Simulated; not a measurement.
SnO2 under load (space group P4_2/mnm), the program with r2SCAN, rigid bands. Condition of this run: biaxial stress in the c plane of 2 GPa (compression positive) (the target of the relaxation). Band gap 1.75 eV, N_c = 2.36e18 cm⁻³ and N_v = 4.91e19 cm⁻³ at 300 K, conductivity masses along x (a = (4.74, 0.00, 0.00) Å; b = (0.00, 4.74, 0.00) Å; c = (0.00, 0.00, 3.23) Å) of 0.233 mₑ (electrons) and 1.47 mₑ (holes). Take k_BT = 0.02585 eV.

Task: Find the intrinsic carrier density and the intrinsic Fermi level.

Result: n_i = √(N_c N_v) exp(−E_g/2k_BT) = 1.08e19 × exp(−33.85) = 2.2e4 cm⁻³. The level lies (k_BT/2) ln(N_v/N_c) = 39 meV from mid-gap (positive towards the conduction band). Each 0.1 eV added to the gap lowers n_i by a factor of 6.9.

Task: What thermal injection velocity √(2k_BT/πm) limits a ballistic channel along the direction named?

Result: 1.11e7 cm/s for electrons and 4.44e6 cm/s for holes, a ratio of √(m_h/m_e) = 2.51, for dilute carriers.

Rigid bands with the computed gap; masses take one relaxation time for all states. Spin-orbit coupling is left out; where it splits the top of the valence band, N_v and the p-type Seebeck coefficient come out somewhat high without it. Geometry: cell and atoms relaxed with PBEsol.
